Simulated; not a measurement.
A periodic model of amorphous Al12Sb12Te36: The frame is taken from the quench, at a set temperature of 300 K (mean kinetic temperature of the stretch 322 K), run with the CHGNet potential and a short-range wall. The volume is set by the preparation, not predicted. It is a model cell: composition and starting density were chosen by hand, and all elements were melted together. Levels lie close to the Fermi energy in this frame, and no moments were tried. The stretch lasted under a few ps.

```xyz
60
Lattice="12.3898 0.0000 0.0000 0.0000 12.3898 0.0000 0.0000 0.0000 12.3898" Properties=species:S:1:pos:R:3 pbc="T T T"
Al     4.9113    11.5450    10.0009
Al    11.1053     9.3407     6.2745
Al    11.4849     1.8059     7.5968
Al    10.4358     6.0388     0.1249
Al     6.5141     4.1975    12.0068
Al     8.8548     6.3631     6.1324
Al     3.9999     8.6132     7.5375
Al     2.0177     9.0174    11.9895
Al     7.0049     1.2596     2.6460
Al    12.2785     3.5608     3.2757
Al     3.3099     2.2631     0.0634
Al    10.2089    10.1599     2.5028
Sb     9.7605    11.0218     8.8117
Sb     1.1379     7.4043     9.8880
Sb     9.5154     0.6085     2.6675
Sb     5.8070     7.1423     0.7905
Sb     5.8722    11.1299     0.2963
Sb     1.8303    11.8875     5.8936
Sb     1.6218    12.1030     3.0017
Sb    10.8145     2.3426    11.4117
Sb     0.5554     5.6959     6.2067
Sb     6.7391     1.6075     6.5863
Sb     4.9840     5.4882     5.3983
Sb     0.7521     3.1962     9.4060
Te     4.5628    11.3998     7.4047
Te     1.0670     0.3008     8.5825
Te     6.3558     7.5657     7.0248
Te     3.7702     9.1925     1.4425
Te     4.2929     0.8480     2.3087
Te     8.6677    10.5562     6.2327
Te     4.5818     4.5995     1.4287
Te     5.0865     1.7102     8.8887
Te    10.7554     7.7453     4.0372
Te     4.1328     8.3696    10.1719
Te     0.8611     6.5574     0.2004
Te     4.1347     4.1380    10.5155
Te     1.7990     5.4227     3.6204
Te     0.0474     9.9017    10.3240
Te     0.7379     2.8825     0.7824
Te     1.3673     8.9065     6.7508
Te     9.3064     8.3406     0.6683
Te     3.7389     7.9258     4.8660
Te     7.3969    10.3991    10.3234
Te     6.8051     3.4814     4.3339
Te     2.8248     4.4515     7.2643
Te     7.6946     6.8607     3.8509
Te     7.7881     4.3792     7.6482
Te    10.9103    12.2218     0.3562
Te    10.9340     3.6277     5.7028
Te    10.8936     5.0252     9.9372
Te     2.8088     0.0106    11.4867
Te     2.0096     2.1160     4.7406
Te    10.0336     4.1621     1.7285
Te     8.9907     1.5257     8.7126
Te     7.4663     1.7408     0.0103
Te    10.9481    11.7629     4.9372
Te     7.5933     6.4943    11.1169
Te     7.2214    10.9254     3.0209
Te     0.4155     9.4630     2.6043
Te     9.9737     7.7525     8.4114
```

Level of theory: PBE-D3(BJ), scalar-relativistic without spin-orbit coupling, PAW (unnamed code default set, large-core Te) (plane waves to 420 eV). Sampling: one k-point at (1/4, 1/4, 1/4); Fermi-Dirac width 0.05 eV; no spin polarisation. One k-point is coarse where levels lie close to the Fermi energy, as here: forces can move by some tenths of an eV/Å on a denser mesh.

Q: What static pressure (without the ions' kinetic part) does the frame have on this sampling and cutoff?

A: 0.19 GPa

Q: Predict the force on each atom.

A: 
```json
[
 {"atom": "Al1", "Fx": "-0.15", "Fy": "-0.01", "Fz": "-0.03"},
 {"atom": "Al2", "Fx": "-0.10", "Fy": "-0.95", "Fz": "0.17"},
 {"atom": "Al3", "Fx": "-0.17", "Fy": "0.15", "Fz": "0.35"},
 {"atom": "Al4", "Fx": "0.66", "Fy": "0.93", "Fz": "-1.01"},
 {"atom": "Al5", "Fx": "-0.44", "Fy": "-0.24", "Fz": "-0.43"},
 {"atom": "Al6", "Fx": "0.24", "Fy": "-0.09", "Fz": "0.71"},
 {"atom": "Al7", "Fx": "0.01", "Fy": "0.52", "Fz": "-0.30"},
 {"atom": "Al8", "Fx": "-0.55", "Fy": "0.37", "Fz": "0.29"},
 {"atom": "Al9", "Fx": "-1.33", "Fy": "0.81", "Fz": "0.05"},
 {"atom": "Al10", "Fx": "0.28", "Fy": "0.04", "Fz": "0.00"},
 {"atom": "Al11", "Fx": "0.12", "Fy": "1.18", "Fz": "0.37"},
 {"atom": "Al12", "Fx": "0.03", "Fy": "-0.54", "Fz": "-0.28"},
 {"atom": "Sb13", "Fx": "0.01", "Fy": "0.35", "Fz": "0.06"},
 {"atom": "Sb14", "Fx": "-0.29", "Fy": "-1.16", "Fz": "-1.03"},
 {"atom": "Sb15", "Fx": "1.17", "Fy": "0.25", "Fz": "-0.27"},
 {"atom": "Sb16", "Fx": "0.30", "Fy": "0.16", "Fz": "1.08"},
 {"atom": "Sb17", "Fx": "-0.75", "Fy": "0.27", "Fz": "1.08"},
 {"atom": "Sb18", "Fx": "0.18", "Fy": "-0.21", "Fz": "0.01"},
 {"atom": "Sb19", "Fx": "-0.36", "Fy": "-0.14", "Fz": "-0.43"},
 {"atom": "Sb20", "Fx": "-0.14", "Fy": "0.64", "Fz": "-0.50"},
 {"atom": "Sb21", "Fx": "0.01", "Fy": "0.66", "Fz": "-0.08"},
 {"atom": "Sb22", "Fx": "0.75", "Fy": "0.45", "Fz": "-0.33"},
 {"atom": "Sb23", "Fx": "-0.04", "Fy": "0.62", "Fz": "0.33"},
 {"atom": "Sb24", "Fx": "0.01", "Fy": "-0.44", "Fz": "-0.18"},
 {"atom": "Te25", "Fx": "0.11", "Fy": "-0.98", "Fz": "-0.76"},
 {"atom": "Te26", "Fx": "-0.34", "Fy": "0.22", "Fz": "0.36"},
 {"atom": "Te27", "Fx": "0.24", "Fy": "-0.27", "Fz": "0.27"},
 {"atom": "Te28", "Fx": "0.24", "Fy": "0.63", "Fz": "0.55"},
 {"atom": "Te29", "Fx": "0.46", "Fy": "0.14", "Fz": "-0.36"},
 {"atom": "Te30", "Fx": "-1.50", "Fy": "-0.27", "Fz": "0.24"},
 {"atom": "Te31", "Fx": "0.17", "Fy": "0.40", "Fz": "0.51"},
 {"atom": "Te32", "Fx": "-0.75", "Fy": "0.84", "Fz": "0.41"},
 {"atom": "Te33", "Fx": "-0.22", "Fy": "0.02", "Fz": "0.42"},
 {"atom": "Te34", "Fx": "-0.50", "Fy": "0.03", "Fz": "0.17"},
 {"atom": "Te35", "Fx": "0.52", "Fy": "-0.02", "Fz": "0.18"},
 {"atom": "Te36", "Fx": "0.61", "Fy": "-0.78", "Fz": "0.47"},
 {"atom": "Te37", "Fx": "-0.39", "Fy": "0.28", "Fz": "0.00"},
 {"atom": "Te38", "Fx": "0.18", "Fy": "0.15", "Fz": "0.55"},
 {"atom": "Te39", "Fx": "1.01", "Fy": "-0.09", "Fz": "0.11"},
 {"atom": "Te40", "Fx": "-0.55", "Fy": "-0.07", "Fz": "-0.02"},
 {"atom": "Te41", "Fx": "-0.22", "Fy": "0.92", "Fz": "0.12"},
 {"atom": "Te42", "Fx": "-0.25", "Fy": "0.81", "Fz": "-0.18"},
 {"atom": "Te43", "Fx": "-0.30", "Fy": "-0.25", "Fz": "-0.23"},
 {"atom": "Te44", "Fx": "0.67", "Fy": "-1.45", "Fz": "-1.04"},
 {"atom": "Te45", "Fx": "-0.02", "Fy": "-0.11", "Fz": "0.41"},
 {"atom": "Te46", "Fx": "0.13", "Fy": "-0.01", "Fz": "-0.26"},
 {"atom": "Te47", "Fx": "-0.33", "Fy": "-0.02", "Fz": "0.35"},
 {"atom": "Te48", "Fx": "-0.16", "Fy": "-1.12", "Fz": "0.27"},
 {"atom": "Te49", "Fx": "-0.32", "Fy": "-0.05", "Fz": "-0.62"},
 {"atom": "Te50", "Fx": "-0.49", "Fy": "0.51", "Fz": "0.27"},
 {"atom": "Te51", "Fx": "-0.21", "Fy": "-1.34", "Fz": "-1.05"},
 {"atom": "Te52", "Fx": "0.02", "Fy": "0.27", "Fz": "-0.20"},
 {"atom": "Te53", "Fx": "-0.51", "Fy": "-0.81", "Fz": "1.05"},
 {"atom": "Te54", "Fx": "0.90", "Fy": "-0.19", "Fz": "0.15"},
 {"atom": "Te55", "Fx": "-0.21", "Fy": "0.12", "Fz": "-0.41"},
 {"atom": "Te56", "Fx": "1.44", "Fy": "0.75", "Fz": "0.22"},
 {"atom": "Te57", "Fx": "0.10", "Fy": "-1.33", "Fz": "-0.66"},
 {"atom": "Te58", "Fx": "0.44", "Fy": "-0.35", "Fz": "0.17"},
 {"atom": "Te59", "Fx": "0.53", "Fy": "-0.10", "Fz": "-0.16"},
 {"atom": "Te60", "Fx": "0.03", "Fy": "-0.11", "Fz": "-0.94"}
]
```
(forces in eV/Å)
